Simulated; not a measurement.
Worked calculations on one periodic cell of amorphous boron nitride (B₃₆N₃₆): B36N36, 72 atoms, volume 661.9 Å³, made by a melt-quench on the CHGNet potential and relaxed with DFT. N atoms were pushed apart under 1.9 Å during the dynamics, to hinder bonds among them. It is a model cell: composition and starting density were chosen by hand, and all elements were melted together. Cycles of charging were run to anneal it. Computed with PBE-D3(BJ), scalar-relativistic without spin-orbit coupling (plane waves to 420 eV, PAW). Sampling: a 2×2×2 Γ-centred mesh; Fermi-Dirac width 0.02 eV; no spin polarisation. Its volume was relaxed, its shape was held as a cube, and it stands at a mean pressure of 0.0 GPa with stress components up to 5.6 GPa; the relaxation ran on one k-point at (1/4, 1/4, 1/4). Its density went from a set 2.34 to 2.24 g/cm³. The cell is small and was quenched far faster than a real film, so it is one sample of the glass.

Question: Count formal charges (B +3, N -3). What does the count lead one to expect at the Fermi level, and what does the calculation give?

Answer: 36 × (+3) + 36 × (-3) = 0. The charges balance, so the anion-derived valence states can be full and a gap can open. On this mesh the highest filled and lowest empty level lie 2.31 eV apart, the PBE gap of this cell, with a localised state at one edge or both.

Four energies for a hole at PBE on one k-point at (1/4, 1/4, 1/4) (charged cells in a uniform background, spin-polarised): neutral at the neutral geometry -19495.686 eV; charged at the neutral geometry -19501.042 eV; charged and relaxed -19501.115 eV; neutral at the charged geometry -19495.600 eV.

Question: Find the two relaxation energies and their sum, the reorganisation energy.

Answer: On charging: -19501.042 − (-19501.115) = 0.073 eV. On discharging: -19495.600 − (-19495.686) = 0.086 eV. The sum is 0.159 eV. The carrier's level spreads over 16 of the 72 atoms' worth, more than a fifth of the atoms or a third of the atoms of its main element (six at least), and the sum is small, so it counts as a band carrier, whose relaxation energy shrinks as the cell grows. PBE's self-interaction favours spread-out carriers, so a hybrid can localise more.
